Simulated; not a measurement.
Related cells compared by their Bader charge of F.

Cell A: a slab of composition Si16O32F, 49 atoms, hexagonal cell of 10.62 Å (97.7 Å²), symmetry P6/mmm (kept in the relaxation, with a lone F atom at the centre of a silica cage), 4.3 Å thick under 16 Å of vacuum, in-plane vectors held at the given values, so it may be strained; planes from bottom to top: O12 | Si8 | O8F | Si8 | O12; a model cell; partly filled levels with PBE (the odd electron count leaves a hole, which PBE tends to spread over too many atoms, so the charge of F can be off); spin state with PBE: net moment 0.6 μB a cell, k-point mesh 3×3×1.
```
CELL_PARAMETERS angstrom
     10.62000     0.00000     0.00000
     -5.31000     9.19719     0.00000
      0.00000     0.00000    20.30000
ATOMIC_POSITIONS crystal
  Si 0.16717 0.33359 0.57971
  Si 0.16717 0.33359 0.42029
  O  0.16233 0.33117 0.50000
  Si 0.33359 0.16717 0.57971
  Si 0.33359 0.16717 0.42029
  O  0.33117 0.16233 0.50000
  O  0.24885 0.24885 0.60690
  O  0.24885 0.24885 0.39310
  O  0.24885 0.50000 0.60690
  O  0.24885 0.50000 0.39310
  O  0.50000 0.24885 0.60690
  O  0.50000 0.24885 0.39310
  Si 0.16667 0.83333 0.57993
  Si 0.16667 0.83333 0.42007
  O  0.16667 0.83333 0.50000
  Si 0.33359 0.66641 0.57971
  Si 0.33359 0.66641 0.42029
  O  0.33117 0.66883 0.50000
  O  0.25004 0.74996 0.60699
  O  0.25004 0.74996 0.39301
  O  0.25004 0.00008 0.60699
  O  0.25004 0.00008 0.39301
  O  0.50000 0.75115 0.60690
  O  0.50000 0.75115 0.39310
  Si 0.66641 0.33359 0.57971
  Si 0.66641 0.33359 0.42029
  O  0.66883 0.33117 0.50000
  Si 0.83333 0.16667 0.57993
  Si 0.83333 0.16667 0.42007
  O  0.83333 0.16667 0.50000
  O  0.74996 0.25004 0.60699
  O  0.74996 0.25004 0.39301
  O  0.75115 0.50000 0.60690
  O  0.75115 0.50000 0.39310
  O  0.00008 0.25004 0.60699
  O  0.00008 0.25004 0.39301
  Si 0.66641 0.83283 0.57971
  Si 0.66641 0.83283 0.42029
  O  0.66883 0.83767 0.50000
  Si 0.83283 0.66641 0.57971
  Si 0.83283 0.66641 0.42029
  O  0.83767 0.66883 0.50000
  O  0.75115 0.75115 0.60690
  O  0.75115 0.75115 0.39310
  O  0.74996 0.99992 0.60699
  O  0.74996 0.99992 0.39301
  O  0.99992 0.74996 0.60699
  O  0.99992 0.74996 0.39301
  F  0.50000 0.50000 0.50000
```

Cell B: a slab of composition Si16HO32F, 50 atoms, hexagonal cell of 10.62 Å (97.7 Å²), symmetry Amm2, 4.4 Å thick under 16 Å of vacuum, in-plane vectors held at the given values, so it may be strained; planes from bottom to top: O12 | Si8 | HO8F | Si8 | O12; a model cell; spin state with PBE: run without spin, k-point mesh 3×3×1.
```yaml
crystal:
  lattice:
    - [10.62000, 0.00000, 0.00000]
    - [-5.31000, 9.19719, 0.00000]
    - [0.00000, 0.00000, 20.30000]
  atoms:
    - { symbol: Si, position: [0.17007, 0.33335, 0.58036] }
    - { symbol: Si, position: [0.17007, 0.33335, 0.41964] }
    - { symbol: O, position: [0.17781, 0.34000, 0.50000] }
    - { symbol: Si, position: [0.33308, 0.16284, 0.57982] }
    - { symbol: Si, position: [0.33308, 0.16284, 0.42018] }
    - { symbol: O, position: [0.33003, 0.15924, 0.50000] }
    - { symbol: O, position: [0.24738, 0.24411, 0.60673] }
    - { symbol: O, position: [0.24738, 0.24411, 0.39327] }
    - { symbol: O, position: [0.25885, 0.50000, 0.60755] }
    - { symbol: O, position: [0.25885, 0.50000, 0.39245] }
    - { symbol: O, position: [0.49968, 0.24758, 0.60644] }
    - { symbol: O, position: [0.49968, 0.24758, 0.39356] }
    - { symbol: Si, position: [0.16562, 0.83032, 0.57991] }
    - { symbol: Si, position: [0.16562, 0.83032, 0.42009] }
    - { symbol: O, position: [0.16600, 0.83067, 0.50000] }
    - { symbol: Si, position: [0.33672, 0.66665, 0.58036] }
    - { symbol: Si, position: [0.33672, 0.66665, 0.41964] }
    - { symbol: O, position: [0.33782, 0.66000, 0.50000] }
    - { symbol: O, position: [0.24779, 0.74473, 0.60569] }
    - { symbol: O, position: [0.24779, 0.74473, 0.39431] }
    - { symbol: O, position: [0.25137, 0.99648, 0.60730] }
    - { symbol: O, position: [0.25137, 0.99648, 0.39270] }
    - { symbol: O, position: [0.50328, 0.75589, 0.60673] }
    - { symbol: O, position: [0.50328, 0.75589, 0.39327] }
    - { symbol: Si, position: [0.66647, 0.33345, 0.57976] }
    - { symbol: Si, position: [0.66647, 0.33345, 0.42024] }
    - { symbol: O, position: [0.66865, 0.33134, 0.50000] }
    - { symbol: Si, position: [0.83530, 0.16968, 0.57991] }
    - { symbol: Si, position: [0.83530, 0.16968, 0.42009] }
    - { symbol: O, position: [0.83533, 0.16933, 0.50000] }
    - { symbol: O, position: [0.75157, 0.25197, 0.60729] }
    - { symbol: O, position: [0.75157, 0.25197, 0.39271] }
    - { symbol: O, position: [0.74820, 0.50000, 0.60660] }
    - { symbol: O, position: [0.74820, 0.50000, 0.39340] }
    - { symbol: O, position: [0.00307, 0.25527, 0.60569] }
    - { symbol: O, position: [0.00307, 0.25527, 0.39431] }
    - { symbol: Si, position: [0.67023, 0.83716, 0.57982] }
    - { symbol: Si, position: [0.67023, 0.83716, 0.42018] }
    - { symbol: O, position: [0.67079, 0.84076, 0.50000] }
    - { symbol: Si, position: [0.83302, 0.66655, 0.57976] }
    - { symbol: Si, position: [0.83302, 0.66655, 0.42024] }
    - { symbol: O, position: [0.83730, 0.66866, 0.50000] }
    - { symbol: O, position: [0.75210, 0.75242, 0.60644] }
    - { symbol: O, position: [0.75210, 0.75242, 0.39356] }
    - { symbol: O, position: [0.75489, 0.00352, 0.60730] }
    - { symbol: O, position: [0.75489, 0.00352, 0.39270] }
    - { symbol: O, position: [0.99960, 0.74803, 0.60729] }
    - { symbol: O, position: [0.99960, 0.74803, 0.39271] }
    - { symbol: F, position: [0.50420, 0.50000, 0.50000] }
    - { symbol: H, position: [0.41554, 0.50000, 0.50000] }
```

All numbers come from an electronic-structure code, plane waves with PAW, its PAW set soft_1, cutoff 420 eV. The structures are at rest with PBE+D3(BJ), within the held lattices; other levels are single points on them. Neutral cells; Fermi-Dirac smearing of at most 0.05 eV in the solids, energies taken to zero width. The lattices are those relaxed with PBE+D3(BJ) or held as stated, so at other levels the solids can be strained. Larger cells are relaxed from a start prepared with the learned potential CHGNet, on a coarser mesh till forces fall under 0.03 eV/Å, which some starts already meet. The structures are the rest points that the relaxations reached, not proven lowest. Spin states are those reached from the starting moments, not proven ground states. Values are for these cell sizes. A dispersion term ran beside these levels; it doesn't touch the electrons. Electrons of density maxima off the nuclei are shared among the atoms. Mean over the atoms, with the range where they differ; positive means electrons lost.

Question: Give the Bader charge of F (e) at the level PBE, cell by cell.

Answer: 
```tsv
cell	PBE
A	-0.45
B	-0.73
```

With PBE the value of A exceeds that of B by 0.28 e.
